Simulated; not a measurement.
A computed series for KNbO3: pressure series

Base system: KNbO$_{3}$ (space group P4mm, No. 99; a = 3.9753 Å, c = 4.1075 Å).

Cell and atoms are relaxed at each pressure.

All numbers come from Kohn–Sham DFT with the r2SCAN functional, run with PAW and 500 eV plane waves, spin-orbit coupling left out.

```tsv
pressure (GPa)	band gap (eV)
-2	1.99
-1	2.00
0	2.00
0.9	2.01
2.1	?
4.5	2.04
9	2.07
15	2.12
```

**Question.** Fit E_g = E₀ + αP + βP² to the rows shown and predict the withheld row.

**Answer.** Least squares on the printed values gives E₀ = 2.00 eV, α = 7.16 meV/GPa, β = 0.037 meV/GPa² (largest residual 0.00 eV); this predicts 2.02 eV, and the run gives 2.02 eV, in agreement.

Load acts through the strain it causes; cell and atoms are relaxed under it. Whether these cells are dynamically stable was not tested. No other phases were tried under pressure. This is not the structure that KNbO3 has at room temperature and ambient pressure.
